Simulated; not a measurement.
Starting geometry of a relaxation of a model of amorphous Sb22Se33, as a machine-learned potential (CHGNet) and a short ab initio anneal left it, thermal displacements included (the thermostat lags, so the frame can be far hotter than the set 300 K). It is a model cell: composition and starting density were chosen by hand, and all elements were melted together.

```xyz
55
Lattice="11.9388 0.0000 0.0000 0.0000 11.9388 0.0000 0.0000 0.0000 11.9388" Properties=species:S:1:pos:R:3 pbc="T T T"
Sb    10.8297     3.7101     7.7588
Sb    11.7683     8.0085     3.6249
Sb     0.2348     1.9017     1.9733
Sb     2.8053     3.0116    10.1260
Sb    11.4950     7.3579    11.7085
Sb     8.1058     8.5936     5.4260
Sb     4.8258     7.2122     6.6524
Sb    10.1868     3.4538     0.0069
Sb     5.3095     3.2398     7.1930
Sb     8.7616     1.1983     5.3743
Sb     5.5070     8.8731     1.9394
Sb     3.2241     6.9199    11.6376
Sb     3.9724    11.8004     5.4987
Sb     7.0316     2.2040    10.5110
Sb     8.0292     6.6037    11.7813
Sb     4.1830     1.3863     1.8837
Sb     1.0636     0.8610     6.6472
Sb     6.2907    10.4068     9.1128
Sb    11.4134     8.6784     7.5117
Sb     7.6400    11.7367     1.3356
Sb     5.6529     4.5292     3.9451
Sb     0.4049     4.9966     4.0597
Se    10.2658     3.5463     5.0027
Se     0.4486     4.3982    10.3168
Se    10.8898     0.9193     8.1369
Se     5.2353    11.8538    11.6407
Se    10.3404     6.5842     6.2965
Se     7.2404     4.7939     6.3343
Se     9.4806     8.1014    10.2262
Se     7.3262     3.6924     1.1254
Se     5.5647     9.4459     4.7397
Se     8.4956     4.3807     9.7193
Se     6.6504     1.0410     7.8257
Se     8.5555     9.4153     1.9855
Se     4.6388     5.3230     8.8469
Se     2.6234     0.6529     8.9769
Se     3.4607     5.6454     4.9913
Se     1.2546     4.5002     1.6293
Se    11.4023     9.6208     1.4651
Se     1.4666     9.3064     6.1466
Se     9.2541     0.7561    11.1170
Se     9.9045     6.3951     2.7738
Se     9.5735    10.5322     6.4017
Se     1.2478     3.7416     6.8470
Se     4.1166     9.6656     7.9000
Se     6.8326     6.7901     2.9120
Se     2.5710     8.0125     1.9043
Se     7.3655     8.0353     7.9663
Se     9.7467     0.4842     2.8952
Se     6.1795     1.0604     4.3747
Se     5.6968     8.3302    11.1679
Se     2.0534     0.9314     0.1705
Se     1.3630     8.2233    10.1056
Se     4.9709     4.1104     1.1525
Se     2.7055    11.7696     3.3981
```

Calculation: PBE, scalar-relativistic without spin-orbit coupling, PAW (unnamed code default set, large-core Se) (plane waves to 420 eV). Sampling: one k-point at (1/4, 1/4, 1/4); Fermi-Dirac width 0.05 eV; no spin polarisation. The cell may change its shape at fixed volume.

Cut-offs for bonds: Sb-Sb 3.34 Å, Sb-Se 3.04 Å, Se-Se 2.76 Å.

Question: What does the relaxation do?

Answer: The energy falls by 152 meV/atom in 41 steps, and the largest force component goes from 1.58 to 0.019 eV/Å. The run converged. Stress components of up to 1.0 GPa stay. Mean coordination at one set of cut-offs (metal atoms count anions alone where O, N, F or Cl are present): Sb 3.50 to 3.50, Se 2.21 to 2.33.

Question: Which 12 atoms move most, and how (Å, apart from the cell's own change and a common shift)?

Answer: 
```tsv
atom	dx	dy	dz
Sb21	-1.30	1.22	-1.00
Sb2	-1.13	1.48	-0.41
Se28	-1.01	-0.27	-1.07
Se37	-0.46	1.32	-0.09
Sb12	0.69	0.16	-0.90
Se45	-0.08	-0.69	0.91
Sb18	0.21	-1.06	0.13
Se27	0.69	0.77	0.30
Se54	-0.13	-0.07	-1.07
Se43	-0.71	0.07	0.70
Se24	-0.79	-0.57	0.18
Se53	-0.06	-0.83	-0.49
```
